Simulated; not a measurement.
InP (F-43m), PBEsol with spin-orbit coupling, rigid bands: Condition of this run: spin-orbit coupling switched on. band gap 0.54 eV, N_c = 3.00e17 cm⁻³ and N_v = 2.23e19 cm⁻³ at 300 K, conductivity masses of 0.0562 mₑ (electrons) and 0.558 mₑ (holes). Take k_BT = 0.02585 eV.

Q: Find the intrinsic carrier density and the intrinsic Fermi level.

A: n_i = √(N_c N_v) exp(−E_g/2k_BT) = 2.59e18 × exp(−10.44) = 7.5e13 cm⁻³. The level lies (k_BT/2) ln(N_v/N_c) = 56 meV from mid-gap (positive towards the conduction band). Each 0.1 eV added to the gap lowers n_i by a factor of 6.9.

Q: What thermal injection velocity √(2k_BT/πm) limits a ballistic channel?

A: 2.27e7 cm/s for electrons and 7.20e6 cm/s for holes, a ratio of √(m_h/m_e) = 3.15, for dilute carriers.

Rigid, parabolic bands with the computed gap; masses take one relaxation time for all states.
